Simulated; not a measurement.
Abridged output:

```
Pseudopotential: Al, paw, valence charge 3
Pseudopotential: B, paw, valence charge 3
Crystal: 6 atoms, lattice volume = 72.104 Å³
Basis set: ecut = 420 eV, 1385 PW (Γ), exchange–correlation on 64×64×64 points (8 copies of the dense FFT grid, shifted against one another)
Bands: 15, of which v1, the nominal top of the filled ones, is band 9 counted from 1 (8 counted from 0)
Symmetry: 16 space group operations
k-points: 196 of 2197
Functional: x = pbesol(κ = 0.804, μ = 0.12345679012345678), c = pbesol(β = 0.046)
SCF iter   1: F=—  HF=-2402.947062 eV  |F-HF|=—  |Δ(HF+E_count)|=         —  Δρ=5.02e-2  dr2=3.31e0  ethr=3.10e-3  ⟨swp⟩=6.3  Hψ=17615  notcnv=0  defer=1
SCF iter   2: F=—  HF=-2402.142483 eV  |F-HF|=—  |Δ(HF+E_count)|=   8.05e-1  Δρ=2.48e-2  dr2=6.72e-1  ethr=3.10e-3  ⟨swp⟩=2.4  Hψ=6848  notcnv=0  defer=163
SCF 1 converged in 8 iterations: F = -2401.862947 eV  dr2 = 1.17e-11
SCF converged after 8 iterations
Free energy (F): -2401.862947 eV
Internal energy: -2401.845706 eV  (E = F + TS)
E sigma→0 (E₀):  -2401.854326 eV
Entropy (-TS):   -0.017242 eV (-2.874 meV/atom)
Fermi energy:    9.447251 eV
--- Forces (eV/Å), atoms counted from 1 ---
  atom   1  Al    -0.00000578    -0.00000578     0.00000000
  atom   2  Al    -0.00000578     0.00000578     0.00000000
  atom   3  Al     0.00000578    -0.00000578     0.00000000
  atom   4  Al     0.00000578     0.00000578    -0.00000000
  atom   5  B     -0.00000000     0.00000000    -0.00000000
  atom   6  B      0.00000000     0.00000000     0.00000000
--- Stress (GPa, compression-positive) ---
       -0.000058       0.000000       0.000000
        0.000000      -0.000058      -0.000000
        0.000000       0.000000      -0.005850
  P = ⅓ Tr σ = -0.0020 GPa (-0.020 kbar)
```

Question: What was computed, and what are the main results?

Answer: Al2B, 6 atoms in the cell, with PBEsol, without spin-orbit coupling, earlier PAW set. The last SCF converged to F = -2401.862947 eV, or -400.3105 eV per atom, at a pressure of 0.00 GPa. The total energy compares only with runs of the same code, potentials and settings.

Stability against distortions was not tested. The final runs are not spin-polarised. The cell was made from Al2Cu by this change: Cu → B; the result is a hypothetical phase, not in the database extracts checked.
